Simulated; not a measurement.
Base system: CsSnI$_{3}$ in the cubic perovskite structure (space group Pm-3m, No. 221; a = 6.2713 Å).

(Cell as relaxed with PBE.)

Levels (PAW): PBE (420 eV, scalar-relativistic without spin-orbit coupling); r2SCAN (500 eV, no SOC).

Each level relaxes its own structure.

| base | PBE | r2SCAN |
|---|---|---|
| volume per atom | 49.33 Å³ | 48.23 Å³ |
| lattice parameter a | 11.851 bohr | 11.762 bohr |
| band gap | 0.45 eV | 0.46 eV |

Now apply this change: cell and atoms relaxed at a pressure of 5 GPa.

```tsv
quantity	PBE	r2SCAN
volume per atom	40.52 Å³	?
band gap	zero	?
```

Task: Predict the r2SCAN column.

Result: 
- volume per atom, r2SCAN: 40.02 Å³
- band gap, r2SCAN: zero

PBE's volume per atom lies 0.50 Å³ above r2SCAN's (1.2 %); the two agree on the band gap. Neither level is exact; r2SCAN is the comparison here, not a measurement.

A case with no gap was solved on a k-mesh chosen for an insulator, which is coarse for it. Spin-orbit coupling, missing from the scalar runs, can matter with I. Load acts through the strain it causes; cell and atoms are relaxed under it. Stability against distortions was not tested. No other phases were tried under pressure. The final runs are not spin-polarised. Many cubic perovskites are stable only at high temperature; tilts and polar distortions were not tested. The zero or small gap of CsSnI3 under pressure 5 GPa can change with the level of theory.
